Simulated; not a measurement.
By hand: formation energy of CaSi2 (R-3m) from the elements

We look at the formation energy of CaSi2 (R-3m) from the elements. Reaction: 2 Si (diamond) + Ca (fcc) → CaSi2 (R-3m). Negative: the products are lower in energy. The value is per atom of the solid.

CaSi2 (R-3m), 3 atoms in the cell; this is a cell whose start was taken from, or built on, an entry of a structure database, and that this text hasn't matched to a measured one. Conventional cell: a = b = 3.8453 Å, c = 15.8407 Å, α = β = 90.00°, γ = 120.00°.

Method: PAW, neutral cells at 0 K with nuclei at rest, on structures from PBE. The program runs with its default PAW set. Other levels take these structures. The lattices are those relaxed with PBE, so at other levels the solids can be strained, which adds to the spread. A dispersion term (D3(BJ), or D4 for r2SCAN) was computed beside these levels and is taken off wherever the name lacks it.

Total energies of the cells in eV, at zero smearing width. They compare only within one column; the weights balance every element.

```csv
cell,atoms,weight,PBE,PBE+D3(BJ)
CaSi2 (R-3m),3,+1,-3089.63106,-3090.60030
Si (diamond),2,−1,-1271.61962,-1272.23499
Ca (fcc),1,−1,-1816.86108,-1817.09090
```

PBE: (-3089.63106) − (-1271.61962) − (-1816.86108) = -1.150 eV; dividing by 3 atoms gives -0.38 eV/atom.

PBE+D3(BJ): (-3090.60030) − (-1272.23499) − (-1817.09090) = -1.274 eV; dividing by 3 atoms gives -0.42 eV/atom.

What follows from the PBE value: A formula unit of CaSi2 has 3 atoms, so it forms with -0.3835 × 3 = -1.151 eV, or -111.1 kJ/mol at 96.485 kJ/mol per eV.
